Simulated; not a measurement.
## O on the 1x1 (111) surface of fcc Ag, one in a 2x1 cell, started at the site 'hollow Ag-Ag-Ag over Ag at depth 4.7 Å'

Computed with PBE (plane waves to 420 eV, PAW).

Set-up: 9 atoms, 7.1 Å thick at the start under the adsorbate (thin: gaps and levels are the slab's own); mesh 6x12x1; 0.1 eV smearing; dipole correction on; 4 atoms held, the rest relaxed; symmetry of the start imposed; spin-polarised, no spin-orbit, no U, no dispersion correction. At the end it is bonded to 3 Ag. In PBE it is, or lies within 0.03 eV of, the lowest of the starts that converged.

The adsorption energy against ½ O2(g) is 0.16 eV, the work function of the top face is 6.65 eV and the change of the work function is 2.21 eV. The change of the step from the bottom to the top vacuum level, against the clean slab is 2.16 eV. The energy released by relaxation comes out as 0.12 eV and the height of the binding atom over the mean of the host atoms within 0.3 Å of the top one comes out as 1.174 Å. The magnetic moment of the cell is 0.38 μB and the nearest host atoms of the binding atom comes out as Ag at 2.10 Å, Ag at 2.11 Å, Ag at 2.11 Å. The largest move of a host atom is 0.17 Å and the cost comes out as about 14 core-minutes (a rough figure).

A negative adsorption energy means that the adsorbate is more stable on the surface than in its reference.
